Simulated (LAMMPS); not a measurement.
Simulation of a melt made from Ni (fcc), 4000 atoms, at 2160 K and 0 GPa, brought to that temperature within a few picoseconds.

Method: classical MD, pair style eam, the elements' _smf7.eam files (smf7); code LAMMPS.

The state found is liquid, the density is 7.3867 ± 0.0009 g/cm³ and the volume per atom is 13.194 ± 0.002 Å³. The enthalpy per atom comes out as -3.6151 ± 0.0002 eV. The first peak of g(r) is 2.44 Å, height 2.6. The coordination number is 12.8 (counted to 3.46 Å) and the most common Ni-Ni-Ni angle comes out as in the 3° bin centred on 55.5° (mean of all 96°). The self-diffusion coefficient of Ni (not corrected for cell size; error set to 5 % at least) is (6.2 ± 0.3) × 10^-5 cm²/s. The shear viscosity (Green-Kubo) comes out as 3.2 ± 0.1 mPa s and the mean frequency of the velocity spectrum comes out as 5.2 THz. The cost is roughly 7 core-minutes.

Potential: the _smf7.eam files of the LAMMPS distribution; the Cu file's header cites Foiles, Phys Rev B 32, 7685 (1985).

States go by the mean squared displacement: a species diffuses where it passes 1.5 Å², still rises and gives D over 1e-6 cm²/s; a crystal has left its structure where atoms lie 0.35 Å off their sites on average or a cubic box changes its shape by 3 %.

Errors shown are sampling errors alone.

```
r (Å)   g(r)
-----  -----
1.860  0.000
1.900  0.001
1.940  0.006
1.980  0.021
2.020  0.064
2.060  0.153
2.100  0.324
2.140  0.579
2.180  0.914
2.220   1.31
2.260   1.71
2.300   2.03
2.340   2.34
2.380   2.53
2.420   2.61
2.460   2.62
2.500   2.54
2.540   2.41
2.580   2.28
2.620   2.11
2.660   1.94
2.700   1.75
2.740   1.59
2.780   1.46
2.820   1.32
2.860   1.22
2.900   1.11
2.940   1.02
2.980  0.955
3.020  0.865
3.060  0.824
3.100  0.785
3.140  0.719
3.180  0.689
3.220  0.670
3.260  0.639
3.300  0.626
3.340  0.612
3.380  0.594
3.420  0.584
3.460  0.580
3.500  0.588
3.540  0.598
3.580  0.607
3.620  0.615
3.660  0.626
3.700  0.654
3.740  0.683
3.780  0.691
3.820  0.729
3.860  0.763
3.900  0.784
3.940  0.827
3.980  0.864
4.020  0.902
4.060  0.946
4.100  0.972
4.140   1.02
4.180   1.06
4.220   1.08
4.260   1.11
4.300   1.13
4.340   1.19
4.380   1.19
4.420   1.22
4.460   1.23
4.500   1.25
4.540   1.25
4.580   1.28
4.620   1.25
4.660   1.27
4.700   1.25
4.740   1.24
4.780   1.22
4.820   1.20
4.860   1.19
4.900   1.16
4.940   1.14
4.980   1.12
5.020   1.08
5.060   1.07
5.100   1.04
5.140   1.01
5.180  0.992
5.220  0.978
5.260  0.951
5.300  0.927
5.340  0.912
5.380  0.896
5.420  0.875
5.460  0.865
5.500  0.860
5.540  0.842
5.580  0.850
5.620  0.841
5.660  0.836
5.700  0.855
5.740  0.848
5.780  0.854
5.820  0.871
5.860  0.870
5.900  0.882
```

| q (1/Å) | number structure factor |
|---|---|
| 0.6800 | 0.042 |
| 0.8800 | 0.045 |
| 1.080 | 0.045 |
| 1.280 | 0.058 |
| 1.480 | 0.072 |
| 1.680 | 0.085 |
| 1.880 | 0.126 |
| 2.080 | 0.196 |
| 2.280 | 0.331 |
| 2.480 | 0.675 |
| 2.680 | 1.29 |
| 2.880 | 1.89 |
| 3.080 | 2.05 |
| 3.280 | 1.71 |
| 3.480 | 1.21 |
| 3.680 | 0.865 |
| 3.880 | 0.710 |
| 4.080 | 0.655 |
| 4.280 | 0.655 |
| 4.480 | 0.706 |
| 4.680 | 0.797 |
| 4.880 | 0.915 |
| 5.080 | 1.04 |
| 5.280 | 1.14 |
| 5.480 | 1.20 |
| 5.680 | 1.20 |
| 5.880 | 1.17 |
| 6.080 | 1.10 |
| 6.280 | 1.02 |
| 6.480 | 0.950 |
| 6.680 | 0.901 |
| 6.880 | 0.881 |
| 7.080 | 0.888 |
| 7.280 | 0.915 |
| 7.480 | 0.955 |
| 7.680 | 0.998 |
| 7.880 | 1.03 |
| 8.080 | 1.06 |
| 8.280 | 1.07 |
| 8.480 | 1.06 |
| 8.680 | 1.05 |
| 8.880 | 1.02 |
| 9.080 | 0.997 |
| 9.280 | 0.976 |
| 9.480 | 0.963 |
| 9.680 | 0.960 |
| 9.880 | 0.964 |
| 10.08 | 0.975 |
| 10.28 | 0.988 |
| 10.48 | 1.00 |
| 10.68 | 1.01 |
| 10.88 | 1.02 |
| 11.08 | 1.02 |
| 11.28 | 1.02 |
| 11.48 | 1.01 |
| 11.68 | 1.01 |
| 11.88 | 0.998 |
